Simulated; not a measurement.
What biaxial strain −2.08 %, plane normal [111], relaxed out of plane does to PbTe

The parent structure is PbTe in the rock salt structure (space group Fm-3m, No. 225; a = 6.5695 Å). Axes: x, y, z lie along the cube axes.

Perturbation: compressive biaxial strain of 2.08 % in the plane normal to [111], as in epitaxy on a mismatched substrate; the out-of-plane cell vector and the atoms relax.

All numbers come from DFT with PBE, PAW potentials and a 420 eV plane-wave cutoff, spin-orbit coupling left out. Settings: 9×9×9 k-points, 0.05 eV Fermi–Dirac smearing.

| quantity | base | changed | shift |
|---|---|---|---|
| volume per atom | 35.44 Å³ | 34.69 Å³ | -0.75 Å³ |
| shortest interatomic distance | 3.285 Å | 3.263 Å | -0.022 Å |
| energy relative to the base (free energy F) | 0 meV/atom | +5.6 meV/atom | +5.6 meV/atom |
| pressure (mean of the normal stresses, compression positive) | -0.01 GPa | 0.84 GPa | +0.844 GPa |
| band gap | 0.83 eV | 0.50 eV | -0.324 eV |
| gap character | – | indirect, T → L | – |
| smallest direct gap | 0.83 eV | 0.73 eV | -0.10 eV |
| out-of-plane strain | – | +2.09 % | – |
| ratio −ε⊥/ε∥ | – | 1.01 | – |
| mean in-plane stress (compression positive) | – | +1.3 GPa | – |

Final structure (turned so that z lies along the plane normal):

```
PbTe
1.0
    4.54868     0.00000     0.00000
    2.27434     3.93928     0.00000
    2.27434    -1.31309     3.87230
Te Pb
1 1
Cartesian
  2.27434   1.31309   1.93615
  0.00000   0.00000   0.00000
```

Cost of the whole job for the changed cell (relaxation, final SCF and bands): very roughly 26 core-seconds.

Spin-orbit coupling, missing from the scalar runs, can matter with Pb and Te. No phonon test of stability was made. k-point labels follow each cell's own Brillouin zone.
